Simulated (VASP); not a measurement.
# NaI: shear stress against shear

NaI (rock salt, Fm-3m, 32.707 Å³/atom and stress up to 0.07 GPa in the relaxed cell, cube axes along x, y and z) under an engineering shear γ in the xy plane. PBEsol in VASP (plane waves, PAW), 480 eV, 8×8×8 Γ-centred mesh, Gaussian smearing 0.05 eV; ions are relaxed, or left where forces stay under 0.02 eV/Å, within the symmetry of each cell. Stress is positive for a compressed cell.

Here s stands for strain and y for shear stress.

| strain (%) | shear stress (GPa) |
|---|---|
| 0.00 | 0.00 |
| 0.50 | -0.03 |
| 1.00 | -0.07 |
| 1.50 | -0.10 |
| 3.00 | ? |

Taking a straight line for y over the 4 complete rows: Means: s 0.75000, y -0.050. About the means, the sum of products is -0.085000 and the sum of squares of s is 1.2500; the slope is their ratio. Least squares gives y = 0.001 - 0.0680·s. Residuals (row less fit): -0.001, 0.003, -0.003, 0.001; standard error 0.003 (degrees of freedom: 2). The slope gives the elastic constant C44 = 6.8 ± 0.3 GPa (± standard error of the fit, which here comes almost wholly from rounding the stresses to two decimals).

Problem. What does the fit predict for y at s = 3.00, and how far is the calculated value from it?

Solution. y = 0.001 - 0.0680 × 3.0 = -0.203 GPa. The calculation gives -0.20 GPa, which the fit meets to the printed digits. The row lies outside the fitted rows, so this is an extrapolation. The scatter of the fitted rows lies at the last printed digit.

Spin-orbit coupling is left out, which can shift these values for the heavy elements here. Rows are the converged runs of the series near zero and its far end, less any whose ions stayed unrelaxed beside relaxed ones; series whose fitted rows scatter by over a few per cent of the range, as at a crossing or softening among them, aren't shown in this form. Most that stay on the fit to the last digits aren't either.
